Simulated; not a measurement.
A computed series for TiC: response to strain

Base system: TiC in the rock salt structure (space group Fm-3m, No. 225; a = 4.293 Å; relaxed with 0.1 eV smearing). Axes: x, y, z lie along the cube axes.

Strains are applied to the cell and any free atomic positions relax; under biaxial strain the out-of-plane vector relaxes too.

Computed with DFT with PBEsol, PAW potentials and a 420 eV plane-wave cutoff, scalar-relativistic without spin-orbit coupling.

Candidates:
(a) biaxial strain +2.50 %, plane normal [001], relaxed out of plane
(b) biaxial strain −3.00 %, plane normal [001], relaxed out of plane
(c) biaxial strain +1.50 %, plane normal [001], relaxed out of plane
(d) biaxial strain +2.00 %, plane normal [001], relaxed out of plane

Problem. Order them by out-of-plane strain, highest first.

Solution. (b) biaxial strain −3.00 %, plane normal [001], relaxed out of plane (+1.42 %), (c) biaxial strain +1.50 %, plane normal [001], relaxed out of plane (-0.64 %), (d) biaxial strain +2.00 %, plane normal [001], relaxed out of plane (-0.85 %), (a) biaxial strain +2.50 %, plane normal [001], relaxed out of plane (-1.05 %)

Stability against distortions was not tested. The final runs are not spin-polarised.
